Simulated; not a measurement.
**Short convergence ladders for a (110) slab of GaN (cut from a parent of space group no. 216; 12 atoms in the cell)**

```xyz
12
Lattice="4.4974 0.0000 0.0000 0.0000 3.1801 0.0000 0.0000 0.0000 21.9503" Properties=species:S:1:pos:R:3 pbc="T T T"
Ga     0.0000     2.3851     8.5901
Ga     2.2487     0.7950     7.0000
Ga     0.0000     2.3851    11.7702
Ga     2.2487     0.7950    10.1801
Ga     0.0000     2.3851    14.9503
Ga     2.2487     0.7950    13.3603
N      1.1243     2.3851     7.0000
N      3.3731     0.7950     8.5901
N      1.1243     2.3851    10.1801
N      3.3731     0.7950    11.7702
N      1.1243     2.3851    13.3603
N      3.3731     0.7950    14.9503
```

Base method: PBE (plane waves, PAW).

Base settings: basis.ecutwfc = 420 eV; kpoints.mp_grid.grid = 3 5 1; hamiltonian.xc = pbe; hamiltonian.pseudopotentials = {kind: paw} (the program's default PAW files); scf.occupations.method = fermi_dirac; scf.occupations.width = 0.02 eV.

The count of work is k-points × plane waves × bands × iterations; it is no time. Core times come from one kind of shared machine, to one figure; runs under 30 s give none.

**The vacuum**

The mesh stays at the base's, so the ladder's end is converged at best in this setting alone.

Only quantities that move along the ladder and can be compared are tabulated.

| vacuum between outermost atoms (Å) | free energy less the last step's (meV/atom) | largest difference of a force vector from the last step's (eV/Å) | gap on the mesh (eV) | count of work / last |
|---|---|---|---|---|
| 3.0 | -55.42 | 1.078 | 0.752 | 0.29 |
| 4.0 | -8.02 | 0.155 | 0.661 | 0.35 |
| 5.0 | -1.21 | 0.019 | 0.697 | 0.38 |
| 6.0 | -0.23 | 0.006 | 0.750 | 0.37 |
| 7.0 | -0.05 | 0.002 | 0.781 | 0.40 |
| 8.0 | 0.02 | 0.001 | 0.795 | 0.37 |
| 10.0 | 0.02 | 0.000 | 0.803 | 0.41 |
| 12.0 | 0.00 | 0.000 | 0.804 | 0.46 |
| 14.0 | 0.01 | 0.000 | 0.804 | 0.58 |
| 17.0 | -0.01 | 0.000 | 0.804 | 0.66 |
| 20.0 | 0.02 | 0.000 | 0.804 | 0.74 |
| 25.0 | 0.01 | 0.000 | 0.804 | 0.87 |
| 30.0 | 0.00 | 0.000 | 0.804 | 1.0 |

Smallest vacuum between outermost atoms (Å) that holds the gap on the mesh within 0.02 eV of the last step, with all finer ones: 8.0, at 0.37 of the last step's count of work; the step before is off by 0.024 eV.

Smallest vacuum between outermost atoms (Å) that holds the free energy within 1 meV/atom of the last step, with all finer ones: 6.0, at 0.37 of the last step's count of work; the step before is off by 1.2 meV/atom.

Smallest vacuum between outermost atoms (Å) that holds the forces within 0.01 eV/Å of the last step, with all finer ones: 6.0, at 0.37 of the last step's count of work; the step before is off by 0.019 eV/Å.

**The k-point mesh**

Only quantities that move along the ladder and can be compared are tabulated.

| kpoints.mp_grid.grid | free energy less the last step's (meV/atom) | largest difference of a force vector from the last step's (eV/Å) | gap on the mesh (eV) | count of work / last | core time / last (rough) |
|---|---|---|---|---|---|
| 2 2 1 | 153.81 | 0.149 | 0.712 | 0.056 | – |
| 2 3 1 | 28.60 | 0.065 | 0.807 | 0.050 | – |
| 3 4 1 | 7.40 | 0.022 | 0.803 | 0.075 | – |
| 3 5 1 | 2.63 | 0.020 | 0.804 | 0.075 | – |
| 4 5 1 | 2.17 | 0.016 | 0.814 | 0.11 | – |
| 4 6 1 | 0.98 | 0.013 | 0.811 | 0.15 | – |
| 5 7 1 | 0.37 | 0.007 | 0.807 | 0.15 | – |
| 6 8 1 | 0.18 | 0.004 | 0.806 | 0.25 | 0.2 |
| 6 9 1 | 0.10 | 0.003 | 0.806 | 0.25 | 0.2 |
| 7 10 1 | 0.07 | 0.002 | 0.809 | 0.30 | 0.3 |
| 9 12 1 | 0.02 | 0.001 | 0.806 | 0.44 | 0.4 |
| 10 14 1 | 0.00 | 0.000 | 0.805 | 0.60 | 0.6 |
| 12 17 1 | -0.01 | 0.000 | 0.806 | 0.79 | 0.8 |
| 14 19 1 | 0.00 | 0.000 | 0.805 | 1.0 | 1 |

Coarsest kpoints.mp_grid.grid that holds the forces within 0.01 eV/Å of the last step, with all finer ones: 5 7 1, at 0.15 of the last step's count of work; the step before is off by 0.013 eV/Å.

Coarsest kpoints.mp_grid.grid that holds the free energy within 5 meV/atom of the last step, with all finer ones: 3 5 1, at 0.075 of the last step's count of work; the step before is off by 7.4 meV/atom.

**The plane-wave cutoff**

The mesh stays at the base's, so the ladder's end is converged at best in this setting alone.

Only quantities that move along the ladder and can be compared are tabulated.

| basis.ecutwfc | free energy less the last step's (meV/atom) | largest difference of a force vector from the last step's (eV/Å) | gap on the mesh (eV) | count of work / last |
|---|---|---|---|---|
| 210 eV | 4394.38 | 0.799 | 0.568 | 0.16 |
| 250 eV | 1137.85 | 0.519 | 0.586 | 0.18 |
| 295 eV | 218.49 | 0.048 | 0.778 | 0.24 |
| 355 eV | 31.07 | 0.015 | 0.799 | 0.27 |
| 420 eV | 3.87 | 0.002 | 0.804 | 0.35 |
| 505 eV | 0.46 | 0.001 | 0.805 | 0.47 |
| 630 eV | 0.15 | 0.000 | 0.805 | 0.65 |
| 840 eV | 0.00 | 0.000 | 0.805 | 1.0 |

Coarsest basis.ecutwfc that holds the free energy within 1 meV/atom of the last step, with all finer ones: 505 eV; the step before is off by 3.9 meV/atom.

Coarsest basis.ecutwfc that holds the forces within 0.005 eV/Å of the last step, with all finer ones: 420 eV, at 0.35 of the last step's count of work; the step before is off by 0.015 eV/Å.

Coarsest basis.ecutwfc that holds the gap on the mesh within 0.01 eV of the last step, with all finer ones: 355 eV, at 0.27 of the last step's count of work; the step before is off by 0.027 eV.

On the base run: the starting cell has typed, rounded lattice constants, without a prior relaxation at this level. The slab is cut from that crystal, and its faces are unrelaxed. Its lattice was rescaled by up to half a per cent. Spin polarisation is off, though cut faces can carry moments; a gap of a slab can lie between surface states. In the base run, forces exceed 1 eV/Å.

Keys are those of the program.
